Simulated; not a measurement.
**What biaxial strain +2.08 %, plane normal [111], relaxed out of plane does to GaP**

The parent structure is GaP in the zinc blende structure (space group F-43m, No. 216; a = 5.439 Å). Axes: x, y, z lie along the cube axes.

Now apply this change: biaxial strain +2.08 %, plane normal [111], relaxed out of plane (Cartesian); in-plane vectors clamped, the third vector and the atoms free.

All numbers come from Kohn–Sham DFT with the PBEsol functional, run with PAW and 420 eV plane waves, spin-orbit coupling left out. Settings: 11×11×11 k-points, 0.05 eV Fermi–Dirac smearing.

| quantity | base | changed | shift |
|---|---|---|---|
| volume per atom | 20.11 Å³ | 20.76 Å³ | +0.65 Å³ |
| space group | F-43m (No. 216) | R3m (No. 160) | – |
| shortest interatomic distance | 2.355 Å | 2.358 Å | +0.003 Å |
| energy relative to the base (free energy F) | 0 meV/atom | +10 meV/atom | +10 meV/atom |
| pressure (mean of the normal stresses, compression positive) | 0.00 GPa | -2.51 GPa | -2.51 GPa |
| band gap | 1.45 eV | 1.09 eV | -0.365 eV |
| gap character | – | indirect, Γ → T | – |
| smallest direct gap | 1.80 eV | 1.37 eV | -0.43 eV |
| electron mass | 1.2 mₑ along k, 0.23 mₑ across (off the special points) | 1.7 mₑ along k, 0.13 mₑ across (at T) | – |
| hole mass | – | 0.080 mₑ out of plane, 0.84 mₑ in plane (at Γ) | – |
| valence-band top at Γ (three highest levels, from the VBM) | 0.00, 0.00, 0.00 eV | 0.00, -0.20, -0.20 eV | – |
| out-of-plane strain | – | -0.92 % | – |
| ratio −ε⊥/ε∥ | – | 0.44 | – |
| mean in-plane stress (compression positive) | – | -3.8 GPa | – |

Effective masses come from finite differences of ±0.01 Å⁻¹. Along k means along the line from Γ to the band edge. Whether these cells are dynamically stable was not tested. k-point labels follow each cell's own Brillouin zone.
